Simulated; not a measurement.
HfC: response to strain

The parent structure is HfC in the rock salt structure (space group Fm-3m, No. 225; a = 4.6513 Å; relaxed with 0.1 eV smearing). Axes: x, y, z lie along the cube axes.

Strains are applied to the cell and any free atomic positions relax.

Level of theory: Kohn–Sham DFT with the PBE functional, run with PAW and 420 eV plane waves, scalar-relativistic without spin-orbit coupling.

Candidates:
(a) tensor shear ε_xy = +0.57 %
(b) tensor shear ε_xy = +0.29 %
(c) tensor shear ε_xy = +1.14 %
(d) tensor shear ε_xy = +2.00 %
(e) tensor shear ε_xy = +0.86 %

Notes on the quantities. energy relative to the base: free energy F.

Q: Order them by energy relative to the base, lowest first.

A: (b) tensor shear ε_xy = +0.29 % (+0.2 meV/atom), (a) tensor shear ε_xy = +0.57 % (+0.9 meV/atom), (e) tensor shear ε_xy = +0.86 % (+2.0 meV/atom), (c) tensor shear ε_xy = +1.14 % (+3.5 meV/atom), (d) tensor shear ε_xy = +2.00 % (+11 meV/atom)

No phonon test of stability was made. The final runs are not spin-polarised.
